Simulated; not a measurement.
The (011) surface of C49 TiSi2 in its 1x1 cell (cut with top plane 2 Si, bottom plane 2 Si), outermost plane spacing 0.51 Å in the ideal cut, with 2 Si a cell over the bulk's ratio

The numbers are results of PBE (plane waves to 420 eV, PAW), not measurements.

Model: 38-atom slab, Si26Ti12, 10.4 Å thick at the start (thin: gaps and levels are the slab's own), 11x3x1 mesh, Fermi-Dirac 0.1 eV, dipole correction, all atoms relaxed; symmetry of the start imposed; no spin, no spin-orbit, no U.

```yaml
work_function_of_the_top_face: 4.74 eV
energy_released_by_relaxation: 0.95 eV
cost: roughly 30 core-minutes
```
